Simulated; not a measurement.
Point defect Li on the Ga site (Li_Ga) in beta Ga2O3

Method: PBE, PAW (plane waves to 420 eV). The supercell holds 120 host sites (1×3×2 repeats of a cell of 20 atoms), with a 2×2×2 shifted k-point sampling for the final energies. Site at the start: the Ga(1) site. Charged cells carry a point-charge image correction with potential alignment at far atoms. Dielectric constants: PBE linear response of the host. Host gap at this level: 2.01 eV. Finite-size and sampling errors can reach tenths of an eV here. PBE underestimates the host's gap, which shifts levels and can delocalise carriers. Spin–orbit coupling is left out. Each state is the lowest found from its start.

Formation energies E_f are given with the Fermi level at the valence-band maximum. Chemical conditions: Ga-rich (Δμ(Ga) = 0.00 eV, Δμ(Li) = -1.24 eV, bounded by Li2O (Fm-3m); only phases computed here count, gases as isolated molecules at 0 K); O-rich (Δμ(Ga) = -4.56 eV, Δμ(Li) = -2.82 eV, bounded by Li2O2 (P6_3/mmc); only phases computed here count, gases as isolated molecules at 0 K). Reference phases: Ga: alpha gallium, Li: bcc Li.

Charges with a result: +1, 0, −1, −2. Others weren't obtained, and one of them could lie lower, also by skipping a charge.

| charge | moment (μB) | point group | largest move off a lattice site (Å) | image correction with alignment (eV) | E_f, Ga-rich (eV) | E_f, O-rich (eV) |
|---|---|---|---|---|---|---|
| +1 | 3.0 | Cs | 0.18 | -0.05 | 4.95 | 1.97 |
| 0† | not spin-polarised | – | 0.12 | 0.00 | 5.17 | 2.19 |
| −1 | 1.0 | Cs | 0.12 | 0.29 | 5.28 | 2.30 |
| −2 | not spin-polarised | Cs | 0.11 | 0.84 | 6.12 | 3.14 |

† Not settled in this cell, so no level is given: charge 0: carriers not clearly localised. This charge was run only without spin polarisation; a triplet of its two holes wasn't tried and could lie lower.

Point groups are those of the whole cell at tolerances of 0.03 and 0.1 Å ("near" where only the looser one holds); none is given for unsettled states.

Starting moments that weren't kept: charge +1 began with 1 μB and ended with 3.0.

Not the lowest form: the same atoms on another site or from another start ended lower, by 0.12 eV at charge −2. The levels below are those of this configuration alone.

Transition levels above the valence-band maximum: ε(−1/−2) = 0.84 eV.

Flagged in the runs: a host whose relaxation on this sampling wasn't shown to rest, a strain field that reaches the edge of the cell.
